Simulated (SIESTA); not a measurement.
Input and output of a self-consistent single point for Ga (Cmce, 4 atoms in the cell) (SIESTA).

Level of theory: SIESTA with GGA PBE, numerical atomic orbitals DZP, PseudoDojo PBE standard norm-conserving potentials (rewritten from UPF to PSML).

The change in words: lattice scaled by 0.98. Reference geometry:
```yaml
crystal:
  lattice:
    - [2.19253, -3.75872, 0.00000]
    - [2.19253, 3.75872, 0.00000]
    - [0.00000, 0.00000, 4.50721]
  atoms:
    - { symbol: Ga, position: [0.65570, 0.34430, 0.41540] }
    - { symbol: Ga, position: [0.34430, 0.65570, 0.58460] }
    - { symbol: Ga, position: [0.84430, 0.15570, 0.91540] }
    - { symbol: Ga, position: [0.15570, 0.84430, 0.08460] }
```

Reference input (self-consistent single point, DFT, GGA PBE, numerical atomic orbitals DZP, PseudoDojo PBE standard norm-conserving potentials (rewritten from UPF to PSML)): XC.functional = GGA; XC.authors = PBE; potentials = PseudoDojo PBE standard; PAO.BasisSize = DZP; PAO.EnergyShift = 0.01 Ry; MeshCutoff = 400 Ry; kgrid.MonkhorstPack = 7 7 6; OccupationFunction = MP; OccupationMPOrder = 0; ElectronicTemperature = 0.272 eV; MaxSCFIterations = 150; SCF.Mixer.Method = Pulay. This run's input differs from it in these lines:

```diff
@@ -11,5 +11,5 @@
 %block LatticeVectors
-     2.192535000   -3.758721000    0.000000000
-     2.192535000    3.758721000    0.000000000
-     0.000000000    0.000000000    4.507212000
+     2.148684000   -3.683547000    0.000000000
+     2.148684000    3.683547000    0.000000000
+     0.000000000    0.000000000    4.417068000
 %endblock LatticeVectors
@@ -17,6 +17,6 @@
 %block AtomicCoordinatesAndAtomicSpecies
-     2.192535000   -1.170465719    1.872295865  1
-     2.192535000    1.170465719    2.634916135  1
-     2.192535000   -2.588255281    4.125901865  1
-     2.192535000    2.588255281    0.381310135  1
+     2.148684000   -1.147056536    1.834850047  1
+     2.148684000    1.147056536    2.582217953  1
+     2.148684000   -2.536490464    4.043384047  1
+     2.148684000    2.536490464    0.373683953  1
 %endblock AtomicCoordinatesAndAtomicSpecies
```

Log, with long lists cut:

```
        iscf     Eharris(eV)        E_KS(eV)     FreeEng(eV)     dDmax    Ef(eV) dHmax(eV)
   scf:    1    -8310.576708    -8319.216179    -8319.237146  1.210468 -3.632043  3.236384
   scf:    2    -8319.491394    -8319.355503    -8319.376423  0.088707 -3.678816  2.778095
   scf:    3    -8319.978745    -8319.715625    -8319.735997  0.429156 -3.942532  0.172257
   scf:    4    -8319.713746    -8319.716007    -8319.736289  0.073370 -3.972917  0.286908
   scf:    5    -8319.721500    -8319.719505    -8319.739841  0.046181 -3.937287  0.060829
   scf:    6    -8319.719858    -8319.719705    -8319.740044  0.010361 -3.937935  0.002487
   scf:    7    -8319.719707    -8319.719706    -8319.740044  0.000635 -3.938302  0.001866
   scf:    8    -8319.719705    -8319.719706    -8319.740044  0.000315 -3.938128  0.000377
   scf:    9    -8319.719708    -8319.719707    -8319.740044  0.000078 -3.938191  0.000128
SCF Convergence by DM+H criterion
max |DM_out - DM_in|         :     0.0000777439
max |H_out - H_in|      (eV) :     0.0001281906
SCF cycle converged after 9 iterations

Using DM_out to compute the final energy and forces

siesta: E_KS(eV) =            -8319.7197

siesta: E_KS - E_eggbox =     -8319.7197

siesta: Atomic forces (eV/Ang):
     1   -0.000000    0.303672    0.070104
     2    0.000000   -0.303672   -0.070104
     3   -0.000000   -0.303672    0.070104
     4   -0.000000    0.303672   -0.070104
   Tot   -0.000000   -0.000000   -0.000000
   Max    0.303672
   Res    0.179936    sqrt( Sum f_i^2 / 3N )
   Max    0.303672    constrained

Stress tensor Voigt[x,y,z,yz,xz,xy] (kbar):     -124.13     -111.02     -119.26       -0.00        0.00        0.00
(Free)E + p*V (eV/cell)    -8314.5845
   [... lines left out ...]
siesta: FreeEng =     -8319.740044
siesta: Cell volume =         69.920230 Ang**3
siesta:         118.13586122        110.12553097  kBar
   [... lines left out ...]
   4 13.000   1.072   0.189   0.182   0.072  -0.074   0.401   0.434   0.502
              2.008   2.002   2.010   2.000   1.999   0.028   0.036   0.078

              0.017   0.043

mulliken: Qtot =       52.000

Mulliken Atomic Populations:
Atom #   charge [q] valence [e]  Species
     1     0.000000   13.000000  Ga
     2    -0.000000   13.000000  Ga
     3     0.000000   13.000000  Ga
     4    -0.000000   13.000000  Ga
 Total     0.000000
```

The run converged in 9 iterations. Against the reference run the free energy goes up by 59.9 meV/atom, the pressure goes from 6.45 to 11.81 GPa and the largest force goes from 0.216 to 0.312 eV/Å.

The starting cell comes from a database of computed structures (which also holds hypothetical and non-ambient phases and stackings), without a prior relaxation at this level. Its lattice was rescaled by a random factor within 2.5 % of one. For this run, on top of that: lattice scaled by 0.98. Values carry the incompleteness of an atom-centred basis. With a pressure of about 12 GPa the cell is away from its equilibrium volume at this level.

Cost on one core of a shared machine: roughly 80 s.
